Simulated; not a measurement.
**Yb in the fcc (Cu type) structure (space group Fm-3m, No. 225)**

```yaml
crystal:
  lattice:
    - [0.00000, 2.61133, 2.61133]
    - [2.61133, 0.00000, 2.61133]
    - [2.61133, 2.61133, 0.00000]
  atoms:
    - { symbol: Yb, position: [0.00000, 0.00000, 0.00000] }
```

Computed with plane-wave PAW DFT at the PBE level (unnamed code 420 eV), scalar-relativistic without spin-orbit coupling, earlier PAW set. Γ-centred 15×15×15 mesh, Fermi–Dirac width 0.05 eV.

- Volume per atom = 35.61 Å³
- Density = 8.07 g/cm³
- Band gap = zero
- Total energy = -13795.357 eV/atom (σ→0; compares only within this code and set-up)

The state of the 4f shell was not checked for lower solutions. Whether these cells are dynamically stable was not tested. Starting moments died away, wholly or in part, for the base; another magnetic solution may exist. All final runs are without spin polarisation. Gaps under 0.05 eV, about the width of the smearing, are given as zero.
